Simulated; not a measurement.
CaO in the rock salt type, held in plane at the (001) lattices named and relaxed along the normal at PBE; compressive side. Left out are strains over 5 %, unequal in-plane strains and gaps under 0.1 eV.

Methods: PBE (plane waves to 420 eV, PAW); HSE06 with spin-orbit coupling (plane waves to 420 eV, PAW). Geometries and values that name no level are of the first. Values not marked SOC have no spin–orbit coupling; PBE gaps are too small against experiment. HSE06 ran on meshes of its own (5×5×4); its edges and gaps are taken over the mesh and over extra points off it, mostly where PBE has its edges.

```tsv
in-plane lattice of	in-plane strain (%)	HSE06+SOC gap (eV)
CdO -2 %	-3.290	5.22
CaO -3 %	-3.000	5.23
CdO	-1.320	5.27
CaO -1 %	-1.000	5.27
CdO +1 %	-0.3300	5.29
```

**Question.** Does y = a + b x describe these rows, with x the second column and y the third?

**Answer.** The values span 0.07 only, too little against their rounding to fit.
